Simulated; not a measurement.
## A computed series for ZrS2: response to strain

Start from ZrS2 in the CdI2 type structure (space group P-3m1, No. 164; layered, stacked along the Cartesian z axis).

```
CELL_PARAMETERS angstrom
      3.63482     0.00000     0.00000
     -1.81741     3.14785     0.00000
      0.00000     0.00000     5.71966
ATOMIC_POSITIONS crystal
  Zr 0.00000 0.00000 0.00000
  S  0.33333 0.66667 0.25534
  S  0.66667 0.33333 0.74466
```

Cartesian axes are those of the cell as printed.

Strains are applied to the cell and any free atomic positions relax; under biaxial strain the out-of-plane vector relaxes too.

Levels (PAW): PBE-D3(BJ) (420 eV, no SOC); PBEsol-D3(BJ) (420 eV, no spin-orbit coupling).

The base cell above is that of PBE-D3(BJ); each level relaxes its own structures.

| case | band gap, PBE-D3(BJ) | band gap, PBEsol-D3(BJ) |
|---|---|---|
| biaxial strain −0.84 %, plane normal [001], relaxed out of plane | 0.61 eV | 0.22 eV |
| biaxial strain +2.31 %, plane normal [001], relaxed out of plane | 0.79 eV | 0.47 eV |
| uniaxial strain ε_xx = −0.33 % | 0.64 eV | 0.27 eV |
| uniaxial strain ε_yy = −2.11 % | 0.54 eV | 0.15 eV |
| strain tensor (xx, yy, zz, yz, xz, xy) = (+1.59, +0.10, −0.96, −0.53, −0.08, −0.03) % | 0.66 eV | 0.30 eV |

PBE-D3(BJ) lies above PBEsol-D3(BJ) in every row, by 0.32 eV to 0.39 eV. They put the cases in the same order.

Whether these cells are dynamically stable was not tested. A zero or small gap of ZrS2 can be the functional's error rather than a property of the material.
